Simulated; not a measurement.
## Effect of biaxial strain +3.82 %, plane normal [001], relaxed out of plane on InBi

The parent structure is InBi (space group P4/nmm, No. 129; a = 4.922 Å, c = 4.860 Å; relaxed with 0.1 eV smearing). Axes: x, y, z lie along a, b, c of the conventional cell.

Modification: tensile biaxial strain of 3.82 % in the plane normal to [001], as in epitaxy on a mismatched substrate; the out-of-plane cell vector and the atoms relax.

Method: PBE-D3(BJ), without spin-orbit coupling, earlier PAW set. Γ-centred 12×12×12 mesh, Fermi–Dirac width 0.1 eV.

The volume per atom increases by 0.37 Å³, from 29.44 Å³ to 29.81 Å³ and the space group is still P4/nmm (No. 129). The shortest interatomic distance grows by 0.032 Å to 3.179 Å and the energy goes up by 12 meV/atom. The pressure (mean of the normal stresses, compression positive) goes from zero to -1.1 GPa and the band gap is still zero. The out-of-plane strain comes out as -6.04 % and the ratio −ε⊥/ε∥ amounts to 1.58. The mean in-plane stress (compression positive) is -1.6 GPa.

Whether these cells are dynamically stable was not tested.
